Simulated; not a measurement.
Point defect C vacancy + C vacancy + N interstitial in diamond

These are PBE, PAW (plane waves to 420 eV) values and carry that method's errors. Cell: 64 sites, 2×2×2; final energies on a 2×2×2 shifted mesh. Sites at the start: the C site; C 1.55 Å away; midway between the emptied sites. On relaxing, N moves from the midpoint onto one of the two emptied sites, so the values below are those of the nitrogen–vacancy (NV) centre, not of an interstitial N between two vacancies. Finite-size correction: monopole term and site-potential alignment. Dielectric constants: PBE linear response of the host. Host gap at this level: 4.13 eV. A cell of this size leaves errors of a few tenths of an eV. PBE underestimates the host's gap, which shifts levels and can delocalise carriers. Spin–orbit coupling is left out. Each state is the lowest found from its start.

Formation energies E_f are given with the Fermi level at the valence-band maximum. Chemical conditions: host crystal and elements as references (Δμ(C) = 0.14 eV, Δμ(N) = 0.00 eV; N taken from its element, since no compound that bounds it was computed at this level; only phases computed here count, gases as isolated molecules at 0 K). Reference phases: C: graphite, N: N2 molecule in a box.

```csv
charge,moment (μB),point group,largest move off a lattice site (Å),image correction with alignment (eV),"E_f, host crystal and elements as references (eV)",above the lowest spin state (eV)
+1†,not spin-polarised,–,0.12,-0.07,–,0.00
+1†,0.0,–,0.12,-0.07,–,0.00
0,1.0,near C3v,0.12,0.00,6.05,0.00
−1,2.0,C3v,0.09,0.73,8.04,0.00
−1†,not spin-polarised,–,0.10,0.74,–,0.28
−2†,1.0,–,0.10,2.19,–,0.00
```

† Not settled in this cell, so no level is given: charge +1: a large or scattered potential alignment; charge −2: a level filled in part.

Point groups are those of the whole cell at tolerances of 0.03 and 0.1 Å ("near" where only the looser one holds); none is given for unsettled states.

Starting moments that weren't kept: charge +1 began with 2 μB and ended with 0.0.

Transition levels above the valence-band maximum: ε(0/−1) = 1.99 eV. With a charge missing or unsettled, these needn't be thermodynamic levels.

Flagged in the runs: a doubtful potential alignment.

All states together cost very roughly 30 core-minutes.
